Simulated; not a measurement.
**Unnamed-code run on Li5Mg (C2, 6 atoms in the cell): self-consistent single point**

Level of theory: PBEsol, PAW files made with PBE (plane waves; the unnamed code).

The input file:

Unnamed-code input:
```yaml
# Li5Mg
crystal:
  lattice:
    - [4.560658, -2.633914, 0.000000]
    - [4.560658, 2.633914, 0.000000]
    - [-3.013743, 0.000000, 4.973910]
  atoms:
    - { symbol: Li, position_ang: [4.560658, 2.617215, 0.000000] }
    - { symbol: Li, position_ang: [0.011851, 0.008007, 4.972617] }
    - { symbol: Li, position_ang: [6.095722, 0.008007, 0.001293] }
    - { symbol: Li, position_ang: [1.534268, -0.877567, 2.492824] }
    - { symbol: Li, position_ang: [4.573305, -0.877567, 2.481086] }
    - { symbol: Mg, position_ang: [3.053787, 1.755820, 2.486955] }
basis:
  ecutwfc: 420.0 eV
kpoints:
  mp_grid:
    grid: [6, 6, 6]
hamiltonian:
  xc: pbesol
  pseudopotentials:
    paw: { folder: ./paw }
    kind: paw
scf:
  occupations:
    method: fermi_dirac
    width: 0.05 eV
output:
  forces: true
  eigenvalues: true
  stress: true
```

Log, with long lists cut:

```
WARN dft: RAYON_NUM_THREADS=1 ignored (pool sized by the plan → 1); use --threads N
Pseudopotentials: kind: paw
Pseudopotential: Li, paw, valence charge 3
Pseudopotential: Mg, paw, valence charge 10
Crystal: 6 atoms, lattice volume = 119.497 Å³
Basis set: ecut = 420 eV, 2337 PW (Γ), exchange–correlation on 72×72×80 points (8 copies of the dense FFT grid, shifted against one another)
Bands: 19, of which v1, the nominal top of the filled ones, is band 13 counted from 1 (12 counted from 0)
Symmetry: 2 space group operations
Space group: C2 (ITA 5), of the structure as read, at distance tolerance 4.9e-5 Å
k-points: 68 of 216 (time reversal used)
PAW frozen core: Mg, regenerated for the run's functional, and the local potential with it
Initial density: superposition of atomic densities (chi_scale 0.1, normalization cell, long waves kept (reshape's long-wave potential 0.00 eV rms))
Initial wavefunctions: pseudopotential atomic-orbital guess
Eigensolver: davidson
Functional: x = pbesol(κ = 0.804, μ = 0.12345679012345678), c = pbesol(β = 0.046)
SCF iter   1: F=—  HF=-2927.527226 eV  |F-HF|=—  |Δ(HF+E_count)|=         —  Δρ=1.40e-2  dr2=7.13e-1  ethr=3.10e-3  ⟨swp⟩=5.1  Hψ=5488  notcnv=0
all-band conjugate gradients solve this SCF's bands
preconditioner: auto → Kerker (q_TF=auto, 2.102 Å⁻¹)
SCF iter   2: F=—  HF=-2927.328594 eV  |F-HF|=—  |Δ(HF+E_count)|=   1.99e-1  Δρ=8.91e-3  dr2=3.11e-1  ethr=2.85e-3  ⟨swp⟩=2.0  Hψ=2187  notcnv=0  defer=40
SCF iter   3: F=—  HF=-2927.201989 eV  |F-HF|=—  |Δ(HF+E_count)|=   1.27e-1  Δρ=1.45e-3  dr2=5.58e-3  ethr=1.24e-3  ⟨swp⟩=2.2  Hψ=1903  notcnv=0  defer=43
SCF iter   4: F=—  HF=-2927.200111 eV  |F-HF|=—  |Δ(HF+E_count)|=   1.88e-3  Δρ=5.16e-4  dr2=6.18e-4  ethr=2.23e-5  ⟨swp⟩=2.0  Hψ=1901  notcnv=0  defer=43
SCF iter   5: F=—  HF=-2927.200047 eV  |F-HF|=—  |Δ(HF+E_count)|=   6.34e-5  Δρ=1.20e-4  dr2=3.91e-5  ethr=2.47e-6  ⟨swp⟩=1.0  Hψ=1251  notcnv=0  defer=43
SCF iter   6: F=—  HF=-2927.200045 eV  |F-HF|=—  |Δ(HF+E_count)|=   2.75e-6  Δρ=1.73e-5  dr2=5.51e-7  ethr=1.56e-7  ⟨swp⟩=2.0  Hψ=1540  notcnv=0  defer=43
SCF iter   7: F=-2927.200045 eV  HF=-2927.200045 eV  |F-HF|=5.21e-9  |Δ(HF+E_count)|=   2.23e-8  Δρ=5.17e-6  dr2=4.55e-8  ethr=4.00e-10  ⟨swp⟩=8.1  Hψ=5823  notcnv=0
SCF 1 converged in 7 iterations: F = -2927.200045 eV  dr2 = 4.55e-8
SCF converged after 7 iterations
Free energy (F): -2927.200045 eV
Harris-Foulkes:  -2927.200045 eV  (|F-HF|=5.21e-9)
Internal energy: -2927.180061 eV  (E = F + TS)
E sigma→0 (E₀):  -2927.190053 eV
Entropy (-TS):   -0.019983 eV (-3.331 meV/atom)
Fermi energy:    1.910827 eV
--- Per-component energies (eV) ---
  E_band       = -827.178114
  E_kinetic    = 147.778424
  E_local      = -2660.230379  (includes V_loc(G=0)·N_el)
  E_nonlocal   = 97.965360
  E_hartree    = 899.034296
  E_xc         = -66.525786
  E_vxc        = -86.252294  (∫ρ·V_xc dr)
  E_paw        = -403.024063  (= ΣΔE_a)
  E_vpaw       = -124.508015  (= ΣTr[D̂ρ^β])
  E_aug_tail   = 0.001130  (compensation charges beyond the density's cutoff)
  E_ewald      = -942.237906
  E_core_change = 0.058862  (= ΣΔE_core)
  E_smearing   = -0.019983  (= −TS)
  E_closure    = -0.000000  (closes the sum)
  Σ components = -2927.200045   (vs F -2927.200045, Δ=0.00e0)
--- Forces (eV/Å), atoms counted from 1 ---
  atom   1  Li     0.00000000     0.03455670    -0.00000000
  atom   2  Li     0.03013357    -0.01638820    -0.00012842
  atom   3  Li    -0.03013357    -0.01638820     0.00012842
  atom   4  Li    -0.00075738    -0.00050630     0.00586996
  atom   5  Li     0.00075738    -0.00050630    -0.00586996
  atom   6  Mg    -0.00000000    -0.00076745     0.00000000
  max |Σ_I F_I| component: 2.56e-7 eV/Å
--- Stress (GPa, compression-positive) ---
        0.101983      -0.000000      -0.054906
       -0.000000       0.090209       0.000000
       -0.054906       0.000000       0.346221
  P = ⅓ Tr σ = 0.1795 GPa (1.795 kbar)
  The stress holds the Pulay correction. Without it, at fixed plane waves, as pw.x and ABINIT print it: P = 0.1772 GPa
--- Band table (eV; the first three rows and the last of 68) ---
  k-point 0: bands = ["-73.5655", "-43.8901", "-43.8743", "-43.8732", "-43.8107", "-43.8012", "-40.5086", "-40.5086", "-40.5062", "-2.4644", "1.6120", "3.5354", "3.5478", "3.7292", "3.7380", "3.8027", "3.9270", "4.2370", "5.5343"]
  k-point 1: bands = ["-73.5655", "-43.8899", "-43.8743", "-43.8732", "-43.8109", "-43.8012", "-40.5086", "-40.5086", "-40.5062", "-2.3422", "0.8906", "3.0878", "3.6851", "3.7241", "3.7741", "4.0454", "4.2699", "4.5481", "5.1172"]
  k-point 2: bands = ["-73.5655", "-43.8894", "-43.8743", "-43.8732", "-43.8113", "-43.8012", "-40.5086", "-40.5086", "-40.5062", "-1.9974", "-0.1444", "2.9290", "3.5617", "3.6192", "3.7032", "3.7761", "4.1381", "5.5320", "6.9807"]
  k-point 67: bands = ["-73.5655", "-43.8817", "-43.8802", "-43.8754", "-43.8076", "-43.8045", "-40.5086", "-40.5086", "-40.5062", "-1.2936", "-0.3975", "2.2049", "2.2849", "2.4132", "2.6303", "4.5258", "5.2002", "5.8777", "6.2098"]
```

The run converged in 7 iterations.

The starting cell comes from a database of computed structures (which also holds hypothetical and non-ambient phases and stackings), without a prior relaxation at this level. Its lattice was rescaled by a random factor within 2.5 % of one. The unnamed code's pressure includes its estimate of the finite-basis (Pulay) stress.
